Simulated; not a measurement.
Formation energies of neutral defects against the elements (graphite for carbon, diatomic gases, S8), in TiSi2 (Fddd) (eV), each at one geometry relaxed with PBE and evaluated with PBE, r2SCAN. Set-up: 48-site cell; 4×5×4 shifted k-points; no Hubbard U; not converged in cell size; the relaxation kept the symmetry of the starting site; flagged in the runs: for some of the defects a host that isn't quite at rest in this cell.

```csv
defect,x: PBE (eV),y: r2SCAN (eV)
Mo on the Ti site,0.14,0.19
Ge on the Si site,0.32,0.28
Ti on the Si site,0.91,0.72
B on the Si site,1.79,1.85
Si vacancy,2.46,2.42
Si on the Ti site,4.24,4.73
Ti vacancy,3.86,?
```

Q: Fit a straight line to the 6 complete rows and predict the last.

A: Means: x = 1.643, y = 1.698; Sxx = 11.980, Sxy = 13.346. Slope 13.346 / 11.980 = 1.11, intercept 1.698 − 1.11 × 1.643 = -0.13 eV; the rows scatter by 0.17 eV about the line, and R² = 0.99. Prediction: -0.13 + 1.11 × 3.86 = 4.15 eV. The calculation gave 4.16 eV, 0.01 eV above the line, within its scatter.
